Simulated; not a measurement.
Base system: an 8-atom supercell of FeSi (space group P2_13, No. 198; non-magnetic) at its relaxed geometry.

```
FeSi
1.0
    4.40344     0.00000     0.00000
    0.00000     4.40344     0.00000
    0.00000     0.00000     4.40344
Fe Si
4 4
Direct
  0.13714   0.13714   0.13714
  0.63714   0.36286   0.86286
  0.86286   0.63714   0.36286
  0.36286   0.86286   0.63714
  0.84125   0.84125   0.84125
  0.34125   0.65875   0.15875
  0.15875   0.34125   0.65875
  0.65875   0.15875   0.34125
```

The values are results of PBEsol (plane waves to 420 eV, PAW, scalar-relativistic without spin-orbit coupling), earlier PAW set, not measurements.

For the base:

| Quantity | Result |
|---|---|
| Pressure | -0.1 GPa |

Perturbation: a neutral Fe vacancy, atoms relaxed at fixed cell, starting from a slightly rattled geometry.

Q: Estimate the effect on the pressure and the largest displacement of a host atom from its site in the perfect cell.

A: The pressure falls by 7.1 GPa to -7.2 GPa; the largest displacement of a host atom from its site in the perfect cell amounts to 0.17 Å.

The magnetic state is the one reached from the starting moments; the real material's order can differ, and small cells can't hold many antiferromagnetic ones. The cell is small, so the values are those of an ordered compound at a high defect concentration; dilute-limit values will differ. Seeded moments were not kept for the base. Spin-polarised in the final run: Fe vacancy; the other runs are not. The defect cell is spin-polarised and ends with 2.0 μB.

The program is a first-principles code.
